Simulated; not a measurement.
Start of a relaxation of (Hf,La,Ta)OO alloy cell Hf6LaTaO16 (a hypothetical ordered cell, built from the polar orthorhombic Pca2_1 structure and then relaxed with a machine-learned potential):

```yaml
crystal:
  lattice:
    - [0.02662, 5.13998, 5.17135]
    - [-0.04850, -5.12201, 5.15332]
    - [5.33794, -5.09179, -0.02026]
  atoms:
    - { symbol: Hf, position: [0.25581, 0.96785, 0.02802] }
    - { symbol: Hf, position: [0.74883, 0.49990, 0.01116] }
    - { symbol: La, position: [0.23810, 0.48786, 0.99409] }
    - { symbol: Ta, position: [0.72434, 0.01176, 0.97978] }
    - { symbol: Hf, position: [0.74209, 0.99346, 0.46712] }
    - { symbol: Hf, position: [0.20665, 0.50709, 0.46067] }
    - { symbol: Hf, position: [0.74402, 0.46411, 0.54306] }
    - { symbol: Hf, position: [0.25118, 0.99419, 0.52837] }
    - { symbol: O, position: [0.38834, 0.02701, 0.33067] }
    - { symbol: O, position: [0.88217, 0.53209, 0.34301] }
    - { symbol: O, position: [0.30385, 0.64511, 0.65596] }
    - { symbol: O, position: [0.71227, 0.15016, 0.63473] }
    - { symbol: O, position: [0.60798, 0.32432, 0.17646] }
    - { symbol: O, position: [0.02148, 0.84586, 0.11061] }
    - { symbol: O, position: [0.07749, 0.28109, 0.82690] }
    - { symbol: O, position: [0.58752, 0.81569, 0.85858] }
    - { symbol: O, position: [0.81314, 0.65429, 0.70253] }
    - { symbol: O, position: [0.35650, 0.16866, 0.71270] }
    - { symbol: O, position: [0.92396, 0.00901, 0.30799] }
    - { symbol: O, position: [0.39620, 0.59378, 0.30725] }
    - { symbol: O, position: [0.10950, 0.89944, 0.75571] }
    - { symbol: O, position: [0.68152, 0.32639, 0.83849] }
    - { symbol: O, position: [0.59463, 0.89855, 0.18808] }
    - { symbol: O, position: [0.08444, 0.35431, 0.23806] }
```

These are PBE (plane waves to 420 eV, PAW) values and carry that method's errors. Scalar-relativistic, without spin–orbit coupling; the runs are not spin-polarised. Its k-point mesh 4×4×4, Fermi–Dirac width 0.01 eV.

Held fixed: nothing of the cell; free forces relaxed under 0.03 eV/Å.

What does it relax into, and how much energy is released?

The energy falls by 0.125 eV, and the end is very nearly body-centred tetragonal (I-4), which isn't polar. Small leftover displacements make a tight symmetry search give P1.

```yaml
crystal:
  lattice:
    - [0.00046, 5.17410, 5.17404]
    - [-0.00136, -5.17377, 5.17364]
    - [5.36790, -5.17275, -0.00056]
  atoms:
    - { symbol: Hf, position: [0.23845, 0.96605, 0.02243] }
    - { symbol: Hf, position: [0.71597, 0.48865, 0.97760] }
    - { symbol: La, position: [0.22721, 0.47722, 0.00002] }
    - { symbol: Ta, position: [0.72726, 0.97732, 0.99998] }
    - { symbol: Hf, position: [0.73815, 0.98399, 0.46840] }
    - { symbol: Hf, position: [0.18465, 0.50196, 0.46837] }
    - { symbol: Hf, position: [0.73401, 0.43469, 0.53164] }
    - { symbol: Hf, position: [0.25191, 0.98821, 0.53157] }
    - { symbol: O, position: [0.37048, 0.05234, 0.31421] }
    - { symbol: O, position: [0.85519, 0.62498, 0.32056] }
    - { symbol: O, position: [0.33769, 0.62053, 0.68576] }
    - { symbol: O, position: [0.75826, 0.10534, 0.67922] }
    - { symbol: O, position: [0.63006, 0.34887, 0.22647] }
    - { symbol: O, position: [0.04576, 0.84559, 0.14743] }
    - { symbol: O, position: [0.09899, 0.30079, 0.77357] }
    - { symbol: O, position: [0.59553, 0.80636, 0.85222] }
    - { symbol: O, position: [0.80242, 0.64811, 0.68582] }
    - { symbol: O, position: [0.37517, 0.16990, 0.67942] }
    - { symbol: O, position: [0.91991, 0.00810, 0.32075] }
    - { symbol: O, position: [0.39811, 0.58766, 0.31427] }
    - { symbol: O, position: [0.12864, 0.88019, 0.77335] }
    - { symbol: O, position: [0.71102, 0.29589, 0.85249] }
    - { symbol: O, position: [0.55629, 0.96074, 0.14781] }
    - { symbol: O, position: [0.05085, 0.37851, 0.22663] }
```
